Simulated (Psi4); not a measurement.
Psi4 1.11, TPSS/def2-svp: morpholine (C1COCCN1), 15 atoms. The geometry is a generated start, not checked to be a minimum at this level.

- task: energy
- method: tpss
- basis: def2-svp
- memory: 3 GB
- maxiter: 100
- keys of the molecule block: symmetry c1
- scf_type: df (default)
- e_convergence: 1e-06 (default)
- d_convergence: 1e-06 (default)
- dft_radial_points: 75 (default)
- dft_spherical_points: 302 (default)
- basis functions: 129
- grid points: 315441

```xyz
15

C      1.2018    -0.5175    -0.3166
C      0.0649    -1.4700     0.0633
O     -1.1865    -0.9484    -0.3202
C     -1.4116     0.3023     0.2868
C     -0.3167     1.3059    -0.0844
N      0.9602     0.7555     0.3418
H      1.2313    -0.4220    -1.4164
H      2.1541    -0.9222     0.0297
H      0.0834    -1.6321     1.1525
H      0.1705    -2.4267    -0.4506
H     -1.4332     0.1884     1.3809
H     -2.3872     0.6419    -0.0652
H     -0.4879     2.2494     0.4373
H     -0.3532     1.4860    -1.1734
H      1.7101     1.4096     0.1344
```

With the defaults (diis = true, scf_initial_accelerator = adiis, damping_percentage = 0, guess = auto, which took SAD, diis_max_vecs = 10) it converges in 9 SCF iterations. One run each on 2 threads, with these changes:
- guess = modhuckel
- diis = false, scf_initial_accelerator = none, damping_percentage = 60
- guess = gwh
- damping_percentage = 60
- diis_max_vecs = 3
- guess = huckel
- guess = sadno
- guess = sapgau
- guess = sap

Problem. Which of these changes keep the SCF from converging, or lead it to another solution?

Solution. No convergence: diis = false, scf_initial_accelerator = none, damping_percentage = 60 (the run ends without SCF convergence in 100 iterations). The rest reach the solution of the defaults.

```tsv
setting	SCF iterations	end
the defaults	9	same solution
guess = gwh	10	same solution
guess = huckel	10	same solution
guess = sadno	10	same solution
guess = sapgau	10	same solution
guess = modhuckel	10	same solution
guess = sap	10	same solution
diis_max_vecs = 3	13	same solution
damping_percentage = 60	72	same solution
diis = false, scf_initial_accelerator = none, damping_percentage = 60	100	no convergence
```
